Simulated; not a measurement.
The parent structure is SnSe₂ in the CdI2 type structure (space group P-3m1, No. 164; a = 3.794 Å, c = 5.744 Å; layered, stacked along the Cartesian z axis).

Modification: the layers are restacked (two layers a cell, second shifted by (a₁+a₂)/3, start P-3m1; shifts [u, v] are in units of the layer's in-plane vectors (at 120° in hexagonal layers), while a₁, a₂ are such vectors taken at 60°) and relaxed.

Levels (PAW): PBEsol-D3(BJ) (420 eV, without spin-orbit coupling); r2SCAN (500 eV, scalar-relativistic without spin-orbit coupling); HSE06 (420 eV, scalar-relativistic without spin-orbit coupling).

One geometry, relaxed with PBEsol-D3(BJ), under each level:

```
level          band gap
-------------  --------
PBEsol-D3(BJ)   0.21 eV
r2SCAN          0.50 eV
HSE06           0.83 eV
```

Single points use the geometry relaxed with PBEsol-D3(BJ). The hybrid gap comes from the SCF mesh plus the semilocal run's edge points and a few special points and is an upper bound. No phonon test of stability was made. The final runs are not spin-polarised. The zero or small gap of SnSe2 may open or grow at a better level of theory.
